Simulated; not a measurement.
The parent structure is GaSb in the zinc blende structure (space group F-43m, No. 216; a = 6.1324 Å). Axes: x, y, z lie along the cube axes.

Structures relaxed with r2SCAN, PAW, 500 eV (no SOC).

Base:

Simulated powder pattern, Co Kα, λ = 1.79026 Å (kinematic, ideal powder, no thermal factors, no anomalous dispersion; the 8 strongest lines at most, above 2 %, up to 2θ = 90°):

```tsv
2θ (°)	I/Imax (%)	hkl
29.29	100	(111)
33.95	5.8	(200)
48.77	71	(220)
57.91	45	(311)
71.45	12	(400)
79.03	19	(331)
81.50	2.1	(420)
```

Modification: the cell is stretched by 1.39 % along z with no lateral relaxation, atoms relaxed at fixed cell.

After the change:

Simulated powder pattern, Co Kα, λ = 1.79026 Å (kinematic, ideal powder, no thermal factors, no anomalous dispersion; the 8 strongest lines at most, above 2 %, up to 2θ = 90°):

| 2θ (°) | I/Imax (%) | hkl |
|---|---|---|
| 29.15 | 100 | (111) |
| 48.41 | 48 | (202) |
| 48.77 | 23 | (220) |
| 57.20 | 15 | (1 1 3) |
| 57.83 | 30 | (311) |
| 71.45 | 7.6 | (400) |
| 78.42 | 13 | (313) |
| 78.96 | 6.2 | (331) |

The indices refer to the base's conventional cell; one index is shown for lines that coincide. The space group is now I-4m2 (No. 119).

The cells carry an imposed strain or load. Whether these cells are dynamically stable was not tested.
